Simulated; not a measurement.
TiPt3, response to strain

The reference is TiPt₃ in the Cu3Au type structure (space group Pm-3m, No. 221; relaxed with 0.1 eV smearing).

```xyz
4
Lattice="3.9482 0.0000 0.0000 0.0000 3.9482 0.0000 0.0000 0.0000 3.9482" Properties=species:S:1:pos:R:3 pbc="T T T"
Ti     0.0000     0.0000     0.0000
Pt     0.0000     1.9741     1.9741
Pt     1.9741     0.0000     1.9741
Pt     1.9741     1.9741     0.0000
```

Cartesian axes are those of the cell as printed.

Strains are applied to the cell and any free atomic positions relax.

Level of theory: PBE/PAW, no spin-orbit coupling.

Notes on the quantities. energy relative to the base: free energy F; pressure: mean of the normal stresses, compression positive.

```
variant                      energy relative to the base  pressure  shortest interatomic distance
---------------------------  ---------------------------  --------  -----------------------------
base                                          0 meV/atom   0.0 GPa                        2.792 Å
tensor shear ε_xy = +2.00 %                 +10 meV/atom   0.5 GPa                        2.736 Å
tensor shear ε_xy = +1.00 %                +2.6 meV/atom   0.1 GPa                        2.764 Å
tensor shear ε_xy = +0.67 %                +1.2 meV/atom   0.1 GPa                        2.773 Å
tensor shear ε_xy = +0.33 %                +0.3 meV/atom   0.0 GPa                        2.783 Å
tensor shear ε_xy = +1.67 %                +7.2 meV/atom   0.3 GPa                        2.745 Å
tensor shear ε_xy = +1.33 %                +4.6 meV/atom   0.2 GPa                        2.755 Å
```

Whether these cells are dynamically stable was not tested. All final runs are without spin polarisation.
